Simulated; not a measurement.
## tetragonal WSi2 (1 1 0) on rock-salt PbTe (1 1 1) (film strained to the substrate, started from cuts of the bulks and a machine-learned relaxation; slabs Pb4Te4 and Si8W4, which can lie off the formulas)

A periodic stack without vacuum, tetragonal WSi2 (1 1 0) on rock-salt PbTe (1 1 1) (film strained to the substrate, started from cuts of the bulks and a machine-learned relaxation; slabs Pb4Te4 and Si8W4, which can lie off the formulas): substrate slab Pb4Te4, film Si8W4, surface cells [[0, 1], [-1, 0]] and [[-1, -1], [1, 0]], film strained by +1.7 and +2.3 %, outermost planes Te/Pb and SiW/SiW as cut, which need not be the usual terminations and can put a slab off its formula.

The start was prepared with a machine-learned potential, and the result is one local minimum, with the in-plane cell held and forces under 0.04 eV/Å; the film can end far from its bulk form.

All values below come from PBE (plane waves to 420 eV, PAW). Scalar-relativistic, without spin–orbit coupling; the runs are not spin-polarised. Its k-point mesh 8×8×1, Fermi–Dirac width 0.05 eV.

The interface area is 18.7 Å² and the period is 25.44 Å. The heights between the nearest atoms of the two slabs at the two interfaces is 2.66 and 2.74 Å and the Pb–W contacts across the interfaces within 1.22 times the sum of covalent radii comes out as 1, mean 2.80 Å. The Te–W contacts across the interfaces within 1.22 times the sum of covalent radii is 1, mean 2.80 Å.

```
CELL_PARAMETERS angstrom
      4.64646    -0.00004    -0.03240
     -2.32317     4.02407     0.01478
      1.37243    -0.67997    25.43222
ATOMIC_POSITIONS crystal
  Pb 0.95810 0.54191 0.11857
  Pb 0.26909 0.23101 0.27234
  Pb 0.57665 0.92234 0.42465
  Pb 0.88196 0.61639 0.57322
  Te 0.30509 0.19457 0.05473
  Te 0.61439 0.88555 0.20712
  Te 0.92169 0.57721 0.35997
  Te 0.22858 0.26992 0.51141
  Si 0.53091 0.96773 0.67822
  Si 0.20795 0.29070 0.67789
  Si 0.02119 0.47725 0.76796
  Si 0.68758 0.81086 0.76787
  Si 0.50499 0.99346 0.85843
  Si 0.17254 0.32590 0.85829
  Si 0.98500 0.51358 0.94684
  Si 0.66228 0.83621 0.94689
  W  0.86889 0.62977 0.68345
  W  0.35395 0.14454 0.76957
  W  0.83917 0.65931 0.85704
  W  0.32385 0.17468 0.94485
```
